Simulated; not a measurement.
## RuSi: response to strain

Start from RuSi (space group P2_13, No. 198).

```
RuSi
1.0
    4.73591     0.00000     0.00000
    0.00000     4.73591     0.00000
    0.00000     0.00000     4.73591
Ru Si
4 4
Cartesian
  0.61194   0.61194   0.61194
  2.97989   1.75602   4.12397
  4.12397   2.97989   1.75602
  1.75602   4.12397   2.97989
  3.96686   3.96686   3.96686
  1.59891   3.13701   0.76905
  0.76905   1.59891   3.13701
  3.13701   0.76905   1.59891
```

Cartesian axes are those of the cell as printed.

Strains are applied to the cell and any free atomic positions relax; under biaxial strain the out-of-plane vector relaxes too; under stress the whole cell relaxes.

Level of theory: PBE (PAW, no spin-orbit coupling).

Only one of these keeps a band gap. Which?
A. biaxial strain −4.80 %, plane normal [001], relaxed out of plane
B. biaxial strain +0.44 %, plane normal [110], relaxed out of plane
C. uniaxial stress, 8 GPa compression along x

B, biaxial strain +0.44 %, plane normal [110], relaxed out of plane. Computed: biaxial strain −4.80 %, plane normal [001], relaxed out of plane: zero; biaxial strain +0.44 %, plane normal [110], relaxed out of plane: 0.21 eV; uniaxial stress, 8 GPa compression along x: zero

Beyond what the load breaks, stability against distortions was not tested. The final runs are not spin-polarised. A zero or small gap of RuSi can be the functional's error rather than a property of the material.
